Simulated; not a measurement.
## KF: response to strain

Consider KF in the rock salt structure (space group Fm-3m, No. 225; a = 5.4208 Å). Axes: x, y, z lie along the cube axes.

Strains are applied to the cell and any free atomic positions relax; under biaxial strain the out-of-plane vector relaxes too; under stress the whole cell relaxes.

Levels (PAW): PBE (420 eV, scalar-relativistic without spin-orbit coupling); r2SCAN (500 eV, without spin-orbit coupling).

The base cell above is that of PBE; each level relaxes its own structures.

```tsv
case	shift of the gap caused by the change, PBE	shift of the gap caused by the change, r2SCAN
biaxial strain +4.39 %, plane normal [111], relaxed out of plane	-0.31 eV	-0.27 eV
isotropic strain −5.94 %	+1.03 eV	+1.10 eV
isotropic strain −3.00 %	+0.48 eV	+0.53 eV
isotropic strain −2.09 %	+0.33 eV	+0.36 eV
isotropic strain +4.05 %	-0.56 eV	-0.60 eV
isotropic strain +4.79 %	-0.65 eV	-0.70 eV
uniaxial strain ε_yy = −4.32 %	+0.17 eV	+0.17 eV
uniaxial strain ε_yy = +0.78 %	-0.04 eV	-0.05 eV
strain tensor (xx, yy, zz, yz, xz, xy) = (−0.95, −0.02, −0.94, −0.14, −0.55, +0.28) %	+0.09 eV	+0.09 eV
tensor shear ε_yz = +0.99 %	-0.01 eV	-0.01 eV
uniaxial stress, 1 GPa compression along z	+0.03 eV	+0.03 eV
```

The two levels differ by at most about 0.07 eV. They put the cases in the same order.

Beyond what the load breaks, stability against distortions was not tested.
